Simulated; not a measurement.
A 32-atom cell of (Si,Ge) started in the diamond structure, site fractions Si 0.750, Ge 0.250, short-range order 0.00 in the first shell of the mixed sites (0 is random, a negative value favours unlike neighbours), space group P1 at the end. The mixed sublattice has 32 sites.

The mixing enthalpy is taken against the end members in the diamond type, relaxed in the same cell and mesh.

These are PBE (plane waves to 420 eV, PAW) values and carry that method's errors. No spin–orbit coupling; PBE gaps are too small against experiment. Its k-point mesh 3×3×3, Fermi–Dirac width 0.01 eV.

| cell | energy at zero smearing (eV) |
|---|---|
| Si | -20345.921 |
| Ge | -137439.454 |
| GeSi3 | -49618.932 |

Task: Work out the mixing enthalpy per mixed site and the interaction parameter Ω of a regular solution.

Result: With x = 8/32 of the second end member, ΔH = [-49618.932 − 24/32 × (-20345.921) − 8/32 × (-137439.454)] / 32 = 12 meV against the separate end members. Ω = ΔH / x(1 − x) = 62 meV, which puts the top of the miscibility gap of this model at Ω / 2k = 360 K.
